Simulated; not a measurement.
Consider BaTiO3 in the cubic perovskite structure (space group Pm-3m, No. 221).

```cif
data_BaO3Ti
_chemical_formula_sum 'Ba1 Ti1 O3'
_space_group_name_H-M_alt 'Pm-3m'
_space_group_IT_number 221
_space_group_name_Hall '-P 4 2 3'
_cell_length_a 3.99404
_cell_length_b 3.99404
_cell_length_c 3.99404
_cell_angle_alpha 90.000
_cell_angle_beta 90.000
_cell_angle_gamma 90.000
loop_
_atom_site_label
_atom_site_type_symbol
_atom_site_symmetry_multiplicity
_atom_site_Wyckoff_symbol
_atom_site_fract_x
_atom_site_fract_y
_atom_site_fract_z
_atom_site_occupancy
Ba1 Ba 1 a 0.00000 0.00000 0.00000 1
Ti1 Ti 1 b 0.50000 0.50000 0.50000 1
O1 O 3 c 0.00000 0.50000 0.50000 1
```

The other end (x = 1) is SrTiO₃ in the cubic perovskite structure (space group Pm-3m, No. 221): 11.93 Å³/atom, gap 2.26 eV.

Calculations: r2SCAN (plane waves to 500 eV, PAW, scalar-relativistic without spin-orbit coupling).

For the base:

* **Band gap**: 2.17 eV
* **Volume per atom**: 12.74 Å³

The change: Sr replaces 50.0 % of the Ba, ordered in a cell of 10 atoms (starting symmetry P4/mmm) and fully relaxed.

Tabulated Pauling electronegativity and covalent radius: Ba 0.89, 2.15 Å; Sr 0.95, 1.95 Å.

Starting cell:

```xyz
10
Lattice="-3.9510 0.0000 0.0000 0.0000 -3.9510 -3.9510 0.0000 -3.9510 3.9510" Properties=species:S:1:pos:R:3 pbc="T T T"
Sr     0.0000     0.0000     0.0000
Ba     0.0000    -3.9510     0.0000
Ti    -1.9755    -5.9265     1.9755
Ti    -1.9755    -1.9755     1.9755
O      0.0000    -5.9265     1.9755
O      0.0000    -1.9755     1.9755
O     -1.9755    -5.9265     0.0000
O     -1.9755    -1.9755     0.0000
O     -1.9755    -3.9510    -1.9755
O     -1.9755    -3.9510     1.9755
```

Question: Predict the new band gap.

Answer: The band gap increases by 0.04 eV (2.17 eV → 2.21 eV).

Question: Predict the new volume per atom.

Answer: The volume per atom drops by 0.407 Å³, from 12.74 Å³ to 12.34 Å³.

Question: Estimate the effect on the gap character.

Answer: The gap character (in this cell's own zone, which can be folded) amounts to indirect, Z → Γ.

Each cell is one ordered arrangement of few atoms, which overstates ordering effects compared with a random alloy. Stability against distortions was not tested. All final runs are without spin polarisation. Many cubic perovskites are stable only at high temperature; tilts and polar distortions were not tested. This is not the structure that BaTiO3 has at room temperature and ambient pressure. Labels are those of the standard path for the cell's own space group.

The program is an electronic-structure code.
